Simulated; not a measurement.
## 4 layers of CdI2, started at parallel, shifted by (1/3,2/3) (CdI2 octahedral (1T); facing atoms over hollows or bridges)

Computed with PBE+D3(BJ) (plane waves to 420 eV, PAW). No spin–orbit coupling; PBE gaps are too small against experiment; with elements this heavy it can move edges by tenths of an eV. Its k-point mesh 9×9×1, Fermi–Dirac width 0.01 eV. A dipole correction is on.

- gap between facing atomic planes: 3.40, 3.39, 3.40 Å
- step of the vacuum level across the stack (top less bottom): 0.00 eV
- PBE gap over the mesh and listed points off it: 2.10 eV, indirect (lowest direct gap 2.26 eV)
- valence and conduction edges under the vacuum level of the lower face: 6.25 and 4.15 eV

```yaml
crystal:
  lattice:
    - [4.24647, 0.00000, 0.00000]
    - [-2.12323, 3.67755, 0.00000]
    - [0.00000, 0.00000, 41.06000]
  atoms:
    - { symbol: I, position: [0.66667, 0.33333, 0.20727] }
    - { symbol: Cd, position: [0.00000, 0.00000, 0.24957] }
    - { symbol: I, position: [0.33333, 0.66667, 0.29169] }
    - { symbol: I, position: [0.00000, 0.00000, 0.37447] }
    - { symbol: Cd, position: [0.33333, 0.66667, 0.41658] }
    - { symbol: I, position: [0.66667, 0.33333, 0.45866] }
    - { symbol: I, position: [0.33333, 0.66667, 0.54134] }
    - { symbol: Cd, position: [0.66667, 0.33333, 0.58342] }
    - { symbol: I, position: [0.00000, 0.00000, 0.62553] }
    - { symbol: I, position: [0.66667, 0.33333, 0.70831] }
    - { symbol: Cd, position: [0.00000, 0.00000, 0.75043] }
    - { symbol: I, position: [0.33333, 0.66667, 0.79274] }
```
